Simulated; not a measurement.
Relaxed 32-atom cells of (Ga,In)P in the zinc blende type, of low symmetry and near-random order, with the end members in the same type and cell. Here −b is the interaction parameter Ω of a regular solution. Left out are ordered and sheared cells and those that changed their type; one cell stands for each fraction.

Calculation: PBE (plane waves to 420 eV, PAW). No spin–orbit coupling; PBE gaps are too small against experiment.

```tsv
cell	fraction of In	mixing enthalpy (meV a mixed site)
GaP	0	0
Ga3InP4	0.2500	withheld
Ga5In3P8	0.3750	38
GaInP2	0.5000	38
Ga3In5P8	0.6250	36
Ga5In11P16	0.6875	33
GaIn3P4	0.7500	27
InP	1	0
```

### Question
Fit y = y0 + (y1 − y0) x − b x (1 − x), with y0 and y1 the end rows to the rows shown by least squares, with x the second column and y the third, and predict the withheld row.

### Answer
The fit gives b = -154, with a root-mean-square miss of 1.0 on the rows shown. At x = 0.2500 it predicts 29; the run gives 31, a miss of -2.
